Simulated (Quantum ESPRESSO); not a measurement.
One base run on TbAl3 (Pm-3m, 4 atoms in the cell) and variants with one or two settings moved

```xyz
4
Lattice="4.2933 0.0000 0.0000 0.0000 4.2933 0.0000 0.0000 0.0000 4.2933" Properties=species:S:1:pos:R:3 pbc="T T T"
Tb     0.0000     0.0000     0.0000
Al     2.1466     2.1466     0.0000
Al     0.0000     2.1466     2.1466
Al     2.1466     0.0000     2.1466
```
Moments meant for the start (each program seeds them in its own way; μB, in the order of the atoms Tb Al Al Al): 6.0 0.0 0.0 0.0.

Base run A: PBEsol, SSSP 1.1.2 efficiency (PBE) pseudopotentials (Quantum ESPRESSO 7.5), self-consistent single point.

Its settings: ecutwfc = 50 Ry; ecutrho = 400 Ry; occupations = smearing; smearing = gaussian; degauss = 0.019992 Ry; nspin = 2; input_dft = pbesol; potentials = {Tb: Tb.GGA-PBE-paw-v1.0.UPF, Al: Al.pbe-n-kjpaw_psl.1.0.0.UPF}; K_POINTS = automatic 5 5 5 0 0 0; conv_thr = 1e-10 Ry; mixing_beta = 0.3.

The starting cell comes from a database of computed structures (which also holds hypothetical and non-ambient phases and stackings), without a prior relaxation at this level. Its lattice was rescaled by a random factor within 2.5 % of one. With one magnetic atom in the cell only a parallel order is possible. With U or open f shells several self-consistent states can exist. The f electrons are in the valence without U or exact exchange, which can misplace them near the Fermi level. Spin-orbit terms, which matter for f shells, are left out. In the base run, with a pressure of about -4 GPa the cell is away from its equilibrium volume at this level.

ΔF is the free energy per atom less that of run A. A dash stands where there is no value to compare (no result or no spin). Run G, with tetrahedra, has no smearing entropy term, while the free energy of run A includes one. 

```json
[
 {"run": "A", "change": "base", "ΔF (meV/atom)": "0.00", "pressure (GPa)": "-4.43", "size of the net moment (μB/atom)": "1.45", "ending": "converged"},
 {"run": "B", "change": "degauss: 0.019992 Ry → 0.058799 Ry", "ΔF (meV/atom)": "-177.1", "pressure (GPa)": "-3.34", "size of the net moment (μB/atom)": "1.45", "ending": "converged"},
 {"run": "C", "change": "lattice scaled by 1.015; ecutwfc: 50 Ry → 30 Ry; ecutrho: 400 Ry → 240 Ry", "ΔF (meV/atom)": "47.8", "pressure (GPa)": "-7.32", "size of the net moment (μB/atom)": "1.45", "ending": "converged"},
 {"run": "D", "change": "nspin: 2 → default", "ΔF (meV/atom)": "1253.4", "pressure (GPa)": "-4.36", "size of the net moment (μB/atom)": "–", "ending": "converged"},
 {"run": "E", "change": "ecutwfc: 50 Ry → 30 Ry; ecutrho: 400 Ry → 240 Ry", "ΔF (meV/atom)": "15.6", "pressure (GPa)": "-4.82", "size of the net moment (μB/atom)": "1.45", "ending": "converged"},
 {"run": "F", "change": "degauss: 0.019992 Ry → 0.002205 Ry; K_POINTS: automatic 5 5 5 0 0 0 → automatic 4 4 4 0 0 0", "ΔF (meV/atom)": "–", "pressure (GPa)": "–", "size of the net moment (μB/atom)": "–", "ending": "not converged"},
 {"run": "G", "change": "occupations: smearing → tetrahedra_opt; smearing: gaussian → default; degauss: 0.019992 Ry → default", "ΔF (meV/atom)": "57.9", "pressure (GPa)": "-4.41", "size of the net moment (μB/atom)": "1.44", "ending": "converged"},
 {"run": "H", "change": "K_POINTS: automatic 5 5 5 0 0 0 → automatic 4 4 4 0 0 0", "ΔF (meV/atom)": "18.9", "pressure (GPa)": "-4.00", "size of the net moment (μB/atom)": "1.43", "ending": "converged"},
 {"run": "I", "change": "startingwfc: default → random", "ΔF (meV/atom)": "0.00", "pressure (GPa)": "-4.41", "size of the net moment (μB/atom)": "1.45", "ending": "converged"}
]
```

Run E against A: The free energy rises by 15.6 meV/atom, the pressure goes from -4.43 to -4.82 GPa and the size of the net moment stays at 1.45 μB/atom.

Run D against A: The free energy rises by 1.25 eV/atom, the pressure moves little (-4.43 to -4.36 GPa) and the net moment of 1.45 μB/atom is absent without spin.
